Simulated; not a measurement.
Se (trigonal selenium type start, 24-atom cell) (held in this type by symmetry, stable or not), space group C2.

The geometry was held fixed when spin-orbit coupling was switched on.

```xyz
24
Lattice="0.0000 -7.0881 -5.1213 0.0000 7.0836 -5.1145 8.1674 0.0022 5.1179" Properties=species:S:1:pos:R:3 pbc="T T T"
Se     3.0454    -3.5444    -3.4137
Se     1.0035    -0.0015    -3.4120
Se     1.0035    -0.0037    -8.5299
Se     7.1291    -3.5422     1.7043
Se     5.0872    -0.0015    -3.4120
Se     5.0872     0.0007     1.7060
Se     3.0454     3.5414    -3.4103
Se     7.1291     3.5437     1.7077
Se     1.5401    -2.6727    -1.7077
Se     7.6656     0.8725     3.4120
Se     7.6656     0.8702    -1.7059
Se     5.6238     4.4132    -1.7042
Se     3.5819     0.8702    -1.7059
Se     3.5819     0.8680    -6.8239
Se     1.5401    -2.6749    -6.8256
Se     5.6238    -2.6727    -1.7077
Se     3.5819    -0.8732    -5.1180
Se     1.5401     2.6697    -5.1163
Se     1.5401    -4.4161    -5.1197
Se     7.6656    -0.8710     0.0000
Se     5.6238    -4.4139    -0.0017
Se     5.6238     2.6720     0.0017
Se     3.5819    -0.8710     0.0000
Se     7.6656     6.2149     0.0034
```

Level of theory: PBE+D3(BJ) with spin-orbit coupling (plane waves to 420 eV, PAW). PBE gaps are too small against experiment. Its k-point mesh 3×3×3, Fermi–Dirac width 0.01 eV.

**Question.** List the levels next to the gap at Γ of this cell's own (folded) zone, from the top of the valence band (E_v, the highest valence level among the k-points sampled, which lies away from Γ; the table ends after a fixed count of bands, which can cut a degenerate set).

**Answer.** 
```json
[
 {"band": "v8", "E − E_v (eV)": "-0.945"},
 {"band": "v7", "E − E_v (eV)": "-0.945"},
 {"band": "v6", "E − E_v (eV)": "-0.883"},
 {"band": "v5", "E − E_v (eV)": "-0.883"},
 {"band": "v4", "E − E_v (eV)": "-0.883"},
 {"band": "v3", "E − E_v (eV)": "-0.883"},
 {"band": "v2", "E − E_v (eV)": "-0.586"},
 {"band": "v1", "E − E_v (eV)": "-0.586"},
 {"band": "c1", "E − E_v (eV)": "1.308"},
 {"band": "c2", "E − E_v (eV)": "1.308"},
 {"band": "c3", "E − E_v (eV)": "1.318"},
 {"band": "c4", "E − E_v (eV)": "1.318"},
 {"band": "c5", "E − E_v (eV)": "1.318"},
 {"band": "c6", "E − E_v (eV)": "1.318"},
 {"band": "c7", "E − E_v (eV)": "1.380"},
 {"band": "c8", "E − E_v (eV)": "1.380"}
]
```
